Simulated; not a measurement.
Step by step: formation energy of AlPt3 (Cu3Au type, Pm-3m) from the elements

We look at the formation energy of AlPt3 (Cu3Au type, Pm-3m) from the elements. Reaction: Al (fcc) + 3 Pt (fcc) → AlPt3 (Cu3Au type). Negative: the products are lower in energy. The value is per atom of the solid.

AlPt3 (Cu3Au type, Pm-3m), 4 atoms in the cell; this is a cell whose start was taken from, or built on, an entry of a structure database, and that this text hasn't matched to a measured one. Conventional cell: a = 3.920 Å, b = 3.920 Å, c = 3.920 Å, α = 90.00°, β = 90.00°, γ = 90.00°.

The program with PAW potentials; structures come from PBE relaxations, nuclei static, no net charge. The program runs with its PAW set soft_1. A dispersion term (D3(BJ), or D4 for r2SCAN) was computed beside these levels and is taken off wherever the name lacks it. Space groups of crystals are read within 0.01 Å. The runs are scalar-relativistic, without spin-orbit coupling.

Total energies of the cells in eV, at zero smearing width. They compare only within one column; the weights balance every element.

```json
[
 {"cell": "AlPt3 (Cu3Au type)", "atoms": "4", "weight": "+1", "PBE": "-38114.35723"},
 {"cell": "Al (fcc)", "atoms": "1", "weight": "−1", "PBE": "-537.50448"},
 {"cell": "Pt (fcc)", "atoms": "1", "weight": "−3", "PBE": "-12524.70942"}
]
```

PBE: (-38114.35723) − (-537.50448) − 3 × (-12524.70942) = -2.724 eV; dividing by 4 atoms gives -0.68 eV/atom.

What follows from the PBE value: A formula unit of AlPt3 has 4 atoms, so it forms with -0.6811 × 4 = -2.724 eV, or -262.8 kJ/mol at 96.485 kJ/mol per eV.
